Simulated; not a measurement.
A periodic cell of ZnS (wurtzite, the less common polytype) whose third vector is tilted, so that it holds one planar fault; atoms relaxed along the normal.

```yaml
crystal:
  lattice:
    - [6.65981, 0.00000, 0.00000]
    - [0.00000, 7.38558, 0.00000]
    - [0.00000, 8.36769, 16.41432]
  atoms:
    - { symbol: Zn, position: [0.00000, 0.14585, 0.11076] }
    - { symbol: S, position: [0.33333, 0.26245, 0.08858] }
    - { symbol: Zn, position: [0.33333, 0.62651, 0.00822] }
    - { symbol: S, position: [0.00000, 0.96154, 0.98939] }
    - { symbol: Zn, position: [0.50000, 0.12651, 0.00822] }
    - { symbol: S, position: [0.83333, 0.46154, 0.98939] }
    - { symbol: Zn, position: [0.83333, 0.64585, 0.11076] }
    - { symbol: S, position: [0.50000, 0.76245, 0.08858] }
    - { symbol: Zn, position: [0.00000, 0.18610, 0.31446] }
    - { symbol: S, position: [0.33333, 0.30708, 0.28842] }
    - { symbol: Zn, position: [0.33333, 0.66386, 0.21448] }
    - { symbol: S, position: [0.00000, 0.78252, 0.19049] }
    - { symbol: Zn, position: [0.50000, 0.16386, 0.21448] }
    - { symbol: S, position: [0.83333, 0.28252, 0.19049] }
    - { symbol: Zn, position: [0.83333, 0.68610, 0.31446] }
    - { symbol: S, position: [0.50000, 0.80708, 0.28842] }
    - { symbol: Zn, position: [0.00000, 0.23191, 0.51325] }
    - { symbol: S, position: [0.33333, 0.35282, 0.48728] }
    - { symbol: Zn, position: [0.33333, 0.70978, 0.41317] }
    - { symbol: S, position: [0.00000, 0.82878, 0.38888] }
    - { symbol: Zn, position: [0.50000, 0.20978, 0.41317] }
    - { symbol: S, position: [0.83333, 0.32878, 0.38888] }
    - { symbol: Zn, position: [0.83333, 0.73191, 0.51325] }
    - { symbol: S, position: [0.50000, 0.85282, 0.48728] }
    - { symbol: Zn, position: [0.00000, 0.27738, 0.71235] }
    - { symbol: S, position: [0.33333, 0.39909, 0.68566] }
    - { symbol: Zn, position: [0.33333, 0.75600, 0.61160] }
    - { symbol: S, position: [0.00000, 0.87484, 0.58746] }
    - { symbol: Zn, position: [0.50000, 0.25600, 0.61160] }
    - { symbol: S, position: [0.83333, 0.37484, 0.58746] }
    - { symbol: Zn, position: [0.83333, 0.77738, 0.71235] }
    - { symbol: S, position: [0.50000, 0.89909, 0.68566] }
    - { symbol: Zn, position: [0.00000, 0.32223, 0.91199] }
    - { symbol: S, position: [0.33333, 0.44066, 0.88821] }
    - { symbol: Zn, position: [0.33333, 0.80333, 0.80906] }
    - { symbol: S, position: [0.00000, 0.92058, 0.78631] }
    - { symbol: Zn, position: [0.50000, 0.30333, 0.80906] }
    - { symbol: S, position: [0.83333, 0.42058, 0.78631] }
    - { symbol: Zn, position: [0.83333, 0.82223, 0.91199] }
    - { symbol: S, position: [0.50000, 0.94066, 0.88821] }
```

k-points: Γ-centred 4×4×2 mesh; occupations: Fermi-Dirac, 0.050 eV; spin polarisation not allowed. Spin-orbit coupling is left out.

By how much is the crystal slipped, and what fault energy does PBE give against the unslipped cell?

On the pyramidal II {11-22} plane the upper crystal moved by 14/18 of 1/3<11-23>, a shift of (0.00, 5.74) Å; the fault energy is 1390 mJ/m² at the held height of the stack.
